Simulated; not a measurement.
F on the 1x1 (100) surface of rock-salt ZrC (cut with top plane C + Zr), one in a 1x1 cell, energies for each (11.1 Å²). Energies are against ½ F2(g), without zero-point or thermal terms; each row is named by its start.

Host crystal: rock-salt ZrC, a metal or without a clear band gap (PBE).

Method: PBE (plane waves to 420 eV, PAW).

Slab: 9 atoms, 7.0 Å thick at the start under the adsorbate (thin: gaps and levels are the slab's own); k 8x8x1, smearing 0.1 eV, dipole-corrected; 4 atoms held, the rest relaxed; each run with such symmetry as its start has; no spin, no spin-orbit, no U, no dispersion correction.

A negative adsorption energy means that the adsorbate is more stable on the surface than in its reference. Starts that drift may end in the same place. Heights count from the host atoms within 0.3 Å of the top one.

| starting site | E_ads (eV) | height (Å) | nearest host atom (Å) | bonded to | Δ work function (eV) | lateral drift (Å) |
|---|---|---|---|---|---|---|
| top C | ___ | 1.69 | C 1.59 | C | 1.15 | 0.0 |
| top Zr | -2.83 | 1.90 | Zr 1.90 | Zr | 4.73 | 0.0 |
| hollow C-C-Zr-Zr | -2.68 | ___ | Zr 2.26 | 2 Zr | 2.80 | 0.0 |
| bridge C-Zr (span 2.4 Å) | -2.83 | 1.90 | Zr 1.90 | Zr | 4.73 | 1.2 |

Complete the blanks.


- top C, E_ads (eV): -1.44
- hollow C-C-Zr-Zr, height (Å): 1.52
